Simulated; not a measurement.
Starting geometry of a relaxation of a model of amorphous Si$_{33}$N$_{40}$, as a machine-learned potential (CHGNet) left it. It is a model cell: composition and starting density were chosen by hand, and all elements were melted together. Formal charges leave 12 electrons over.

```yaml
crystal:
  lattice:
    - [9.43830, 0.00000, 0.00000]
    - [0.00000, 9.43830, 0.00000]
    - [0.00000, 0.00000, 9.43830]
  atoms:
    - { symbol: Si, position: [0.13603, 0.24777, 0.51394] }
    - { symbol: Si, position: [0.08184, 0.91108, 0.94212] }
    - { symbol: Si, position: [0.99959, 0.71993, 0.20571] }
    - { symbol: Si, position: [0.31109, 0.09916, 0.72608] }
    - { symbol: Si, position: [0.60256, 0.15153, 0.72895] }
    - { symbol: Si, position: [0.01657, 0.43939, 0.04079] }
    - { symbol: Si, position: [0.48748, 0.50958, 0.33328] }
    - { symbol: Si, position: [0.11588, 0.64369, 0.80484] }
    - { symbol: Si, position: [0.55734, 0.01721, 0.03818] }
    - { symbol: Si, position: [0.79628, 0.78114, 0.45370] }
    - { symbol: Si, position: [0.31616, 0.12534, 0.96900] }
    - { symbol: Si, position: [0.25931, 0.36452, 0.79025] }
    - { symbol: Si, position: [0.91159, 0.04266, 0.64799] }
    - { symbol: Si, position: [0.57621, 0.62429, 0.81688] }
    - { symbol: Si, position: [0.02331, 0.18013, 0.08555] }
    - { symbol: Si, position: [0.84627, 0.92662, 0.16497] }
    - { symbol: Si, position: [0.30884, 0.76518, 0.33243] }
    - { symbol: Si, position: [0.53967, 0.37447, 0.64650] }
    - { symbol: Si, position: [0.58952, 0.76756, 0.23314] }
    - { symbol: Si, position: [0.52614, 0.95619, 0.47196] }
    - { symbol: Si, position: [0.80182, 0.50885, 0.29167] }
    - { symbol: Si, position: [0.53861, 0.86798, 0.76889] }
    - { symbol: Si, position: [0.21587, 0.36013, 0.28585] }
    - { symbol: Si, position: [0.64990, 0.25375, 0.41944] }
    - { symbol: Si, position: [0.35193, 0.61706, 0.60627] }
    - { symbol: Si, position: [0.84295, 0.51004, 0.66718] }
    - { symbol: Si, position: [0.78012, 0.24561, 0.87369] }
    - { symbol: Si, position: [0.36864, 0.76327, 0.99580] }
    - { symbol: Si, position: [0.87809, 0.16877, 0.36265] }
    - { symbol: Si, position: [0.37770, 0.09032, 0.30535] }
    - { symbol: Si, position: [0.35242, 0.46285, 0.02682] }
    - { symbol: Si, position: [0.08094, 0.59324, 0.47181] }
    - { symbol: Si, position: [0.85340, 0.80235, 0.76294] }
    - { symbol: N, position: [0.14473, 0.06797, 0.01121] }
    - { symbol: N, position: [0.37651, 0.45037, 0.68158] }
    - { symbol: N, position: [0.16978, 0.64693, 0.62646] }
    - { symbol: N, position: [0.93198, 0.63665, 0.77908] }
    - { symbol: N, position: [0.64249, 0.13410, 0.92417] }
    - { symbol: N, position: [0.55013, 0.11156, 0.37503] }
    - { symbol: N, position: [0.84619, 0.87568, 0.59415] }
    - { symbol: N, position: [0.40781, 0.76734, 0.17735] }
    - { symbol: N, position: [0.41244, 0.09368, 0.12600] }
    - { symbol: N, position: [0.66785, 0.49265, 0.72863] }
    - { symbol: N, position: [0.46272, 0.71897, 0.70243] }
    - { symbol: N, position: [0.92437, 0.29316, 0.97081] }
    - { symbol: N, position: [0.15860, 0.49344, 0.91208] }
    - { symbol: N, position: [0.79579, 0.17091, 0.70810] }
    - { symbol: N, position: [0.45527, 0.59687, 0.95843] }
    - { symbol: N, position: [0.87923, 0.81476, 0.30227] }
    - { symbol: N, position: [0.68766, 0.77569, 0.83496] }
    - { symbol: N, position: [0.86645, 0.59523, 0.47515] }
    - { symbol: N, position: [0.11094, 0.32575, 0.14659] }
    - { symbol: N, position: [0.38726, 0.62947, 0.42924] }
    - { symbol: N, position: [0.92865, 0.55291, 0.16097] }
    - { symbol: N, position: [0.35128, 0.93174, 0.40360] }
    - { symbol: N, position: [0.63836, 0.58462, 0.24790] }
    - { symbol: N, position: [0.15844, 0.25149, 0.69329] }
    - { symbol: N, position: [0.90998, 0.09421, 0.19957] }
    - { symbol: N, position: [0.99344, 0.12957, 0.49913] }
    - { symbol: N, position: [0.20154, 0.77333, 0.91031] }
    - { symbol: N, position: [0.45573, 0.90992, 0.92558] }
    - { symbol: N, position: [0.54814, 0.39422, 0.46015] }
    - { symbol: N, position: [0.25779, 0.20717, 0.37432] }
    - { symbol: N, position: [0.62144, 0.81444, 0.41128] }
    - { symbol: N, position: [0.97141, 0.94276, 0.80182] }
    - { symbol: N, position: [0.66848, 0.90307, 0.12995] }
    - { symbol: N, position: [0.11825, 0.41998, 0.43324] }
    - { symbol: N, position: [0.79559, 0.32985, 0.32619] }
    - { symbol: N, position: [0.13539, 0.70034, 0.32780] }
    - { symbol: N, position: [0.36115, 0.44748, 0.20940] }
    - { symbol: N, position: [0.56880, 0.99227, 0.64474] }
    - { symbol: N, position: [0.97242, 0.83491, 0.06542] }
    - { symbol: N, position: [0.35154, 0.30581, 0.94018] }
```

These are PBE, scalar-relativistic without spin-orbit coupling (plane waves to 420 eV, PAW) values and carry that method's errors. Sampling: the zone centre alone; Fermi-Dirac width 0.02 eV; no spin polarisation. The cell may change its shape at fixed volume.

Bonds are counted up to Si-Si 2.60 Å, Si-N 2.06 Å, N-N 1.70 Å. Two cations that share two anions don't count as bonded, nor two that share one unless they lie closer than Si-Si 2.38 Å.

Problem. What does the relaxation do?

Solution. The energy falls by 49 meV/atom in 19 steps, and the largest force component goes from 2.35 to 0.021 eV/Å. The calculation finished and met its thresholds. Stress components of up to 3.9 GPa stay. Mean coordination at one set of cut-offs (Si-Si bonds included): Si 3.85 to 3.85, N 3.02 to 2.98. A later run seeded with moments lost them.

Problem. How do the atoms move (Å, apart from the cell's own change and a common shift)?

Solution. 
| atom | dx | dy | dz |
|---|---|---|---|
| Si5 | -0.78 | -0.08 | 0.12 |
| Si31 | 0.42 | -0.10 | 0.17 |
| Si4 | -0.30 | -0.28 | 0.21 |
| Si27 | 0.08 | -0.40 | -0.10 |
| Si26 | 0.16 | -0.17 | 0.31 |
| N46 | -0.23 | -0.05 | -0.23 |
| N65 | -0.17 | 0.25 | 0.08 |
| N57 | 0.25 | -0.16 | 0.03 |
| N51 | 0.15 | 0.04 | -0.20 |
| N34 | -0.10 | 0.11 | 0.19 |
| N70 | 0.17 | -0.10 | 0.12 |
| Si11 | -0.13 | 0.12 | 0.13 |
| N47 | 0.05 | 0.13 | -0.16 |
| N54 | 0.02 | 0.05 | -0.20 |
| Si7 | 0.12 | 0.02 | 0.16 |
| Si2 | 0.07 | 0.16 | -0.09 |
| N62 | 0.14 | -0.05 | 0.12 |
| N45 | -0.18 | -0.03 | 0.04 |
| N43 | 0.02 | -0.07 | 0.16 |
| N38 | -0.15 | 0.02 | -0.09 |
| N37 | -0.03 | 0.17 | 0.03 |
| N68 | -0.02 | 0.08 | -0.14 |
| N72 | 0.04 | 0.13 | -0.07 |
| Si3 | 0.02 | 0.03 | -0.15 |
| Si12 | -0.10 | 0.10 | 0.05 |
| N49 | -0.01 | -0.06 | -0.13 |
| N69 | 0.05 | -0.05 | -0.13 |
| Si6 | -0.05 | 0.00 | -0.14 |
| N39 | -0.10 | 0.04 | 0.09 |
| Si15 | -0.10 | 0.06 | 0.08 |
| Si13 | -0.05 | 0.11 | -0.07 |
| N73 | -0.07 | 0.10 | 0.07 |
| Si21 | 0.10 | 0.06 | -0.07 |
| Si10 | 0.12 | -0.03 | -0.05 |
| Si24 | 0.10 | -0.06 | -0.05 |
| N40 | 0.10 | 0.04 | -0.05 |
| N67 | 0.11 | -0.02 | 0.02 |
| Si33 | 0.00 | 0.11 | 0.01 |
| N55 | 0.06 | -0.09 | -0.02 |
| Si29 | -0.08 | 0.06 | 0.02 |
| Si32 | -0.05 | -0.05 | -0.08 |
| N52 | -0.05 | 0.09 | -0.01 |
| N60 | -0.06 | -0.03 | 0.07 |
| N58 | -0.09 | 0.02 | 0.03 |
| Si18 | -0.01 | 0.02 | 0.09 |
| N64 | 0.09 | 0.03 | -0.02 |
| N48 | 0.09 | -0.01 | 0.03 |
| Si30 | -0.06 | -0.04 | 0.05 |
| N61 | 0.02 | -0.07 | -0.04 |
| Si20 | 0.08 | -0.02 | -0.01 |
| Si8 | -0.05 | 0.05 | -0.05 |
| N35 | 0.00 | 0.05 | 0.07 |
| N53 | 0.06 | -0.03 | 0.04 |
| Si17 | 0.05 | -0.05 | -0.01 |
| Si28 | 0.02 | -0.06 | -0.04 |
| Si16 | 0.03 | 0.03 | -0.06 |
| N59 | 0.03 | 0.05 | -0.04 |
| Si1 | 0.06 | -0.02 | 0.02 |
| Si9 | -0.07 | -0.01 | -0.01 |
| Si22 | 0.04 | -0.04 | -0.03 |
| Si19 | 0.06 | 0.01 | -0.02 |
| N63 | -0.04 | -0.04 | -0.03 |
| N66 | 0.00 | 0.06 | -0.02 |
| N50 | 0.02 | -0.02 | -0.05 |
| N56 | 0.04 | 0.03 | 0.04 |
| N41 | 0.02 | -0.05 | -0.02 |
| Si14 | 0.05 | -0.02 | -0.02 |
| N36 | -0.02 | 0.00 | -0.05 |
| Si25 | -0.04 | -0.02 | 0.02 |
| N44 | -0.02 | -0.03 | 0.03 |
| N71 | 0.04 | 0.01 | 0.02 |
| Si23 | 0.04 | -0.01 | 0.01 |
| N42 | 0.00 | -0.02 | 0.02 |
